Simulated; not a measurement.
# How far PBE and r2SCAN part for GaCuSe2, Cu → Be

Consider GaCuSe₂ in the chalcopyrite structure (space group I-42d, No. 122; a = 5.672 Å, c = 11.263 Å).

(Cell as relaxed with PBE.)

Levels (PAW, earlier PAW set): PBE (420 eV, without spin-orbit coupling); r2SCAN (500 eV, spin-orbit coupling left out).

Each level relaxes its own structure.

| base | PBE | r2SCAN |
|---|---|---|
| volume per atom | 22.65 Å³ | 21.81 Å³ |
| lattice parameter a | 5.672 Å | 5.608 Å |
| band gap | 0.007 eV (nearly closed) | 0.57 eV |

Modification: Be takes the place of Cu on all its sites; the structure is relaxed again.

```csv
quantity,PBE,r2SCAN
shortest interatomic distance,2.255 Å,2.242 Å
c/a ratio,1.866,1.846
```

PBE's shortest interatomic distance lies 0.013 Å above r2SCAN's (0.6 %); PBE's c/a ratio lies 0.020 above r2SCAN's. Neither level is exact; r2SCAN is the comparison here, not a measurement.

No phonon test of stability was made. As relaxed here, BeGaSe2 is a hypothetical phase, not in the database extracts checked. All final runs are without spin polarisation. A nearly closed or small gap of GaCuSe2 can be the functional's error rather than a property of the material.
